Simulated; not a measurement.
Base system: SrO in the rock salt structure (space group Fm-3m, No. 225).

```yaml
crystal:
  lattice:
    - [0.00000, 2.59746, 2.59746]
    - [2.59746, 0.00000, 2.59746]
    - [2.59746, 2.59746, 0.00000]
  atoms:
    - { symbol: Sr, position: [0.00000, 0.00000, 0.00000] }
    - { symbol: O, position: [0.50000, 0.50000, 0.50000] }
```

Cartesian axes are those of the cell as printed.

Method: PBE (PAW, no spin-orbit coupling).

Base values:

| Quantity | Result |
|---|---|
| Shortest interatomic distance | 2.597 Å |
| Valence-band top at Γ | 0.00, 0.00, 0.00 eV |
| Pressure | 0.00 GPa |

Perturbation: biaxial strain +0.42 %, plane normal [111], relaxed out of plane (Cartesian); in-plane vectors clamped, the third vector and the atoms free.

Task: How does this affect the shortest interatomic distance, valence-band top at Γ and pressure?

Result: The shortest interatomic distance increases by 0.0051 Å to 2.603 Å; the valence-band top at Γ (three highest levels, from the VBM) becomes 0.00, -0.01, -0.01 eV (base: 0.00, 0.00, 0.00 eV); the pressure (mean of the normal stresses, compression positive) goes from zero to -0.48 GPa.

The levels and masses belong to the bands next to the band gap. Stability against distortions was not tested.
